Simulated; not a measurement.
**Fermi-surface data of AlB$_{2}$ (P6/mmm)**

Given:

```
CELL_PARAMETERS angstrom
      2.99735     0.00000     0.00000
     -1.49868     2.59578     0.00000
      0.00000     0.00000     3.27061
ATOMIC_POSITIONS crystal
  Al 0.00000 0.00000 0.00000
  B  0.66667 0.33333 0.50000
  B  0.33333 0.66667 0.50000
```

Method: PBEsol, rigid bands (plane waves, PAW, scalar-relativistic). How the cell was made: cell and atoms relaxed with PBEsol.

```json
{
 "density of states at the Fermi level": "0.376 states/(eV·cell), both spins",
 "bare Sommerfeld coefficient": "0.30 mJ/(mol of atoms·K²)",
 "drude_plasma_energy": "8.4 (x), 8.4 (y), 10.3 (z) eV",
 "root-mean-square Fermi velocity": "1.5e6 m/s",
 "resistivity times τ": "7.0 (x), 7.0 (y), 4.6 (z) ×10⁻²² Ω·m·s"
}
```

A metal at this level (no band gap); rigid bands, thermally averaged at 300 K, both spins. Spin-orbit coupling is left out. τ is one relaxation time for all states.

Computed structure with no diffraction record at hand here (it may be known, metastable or hypothetical): AlB2 (P6/mmm).
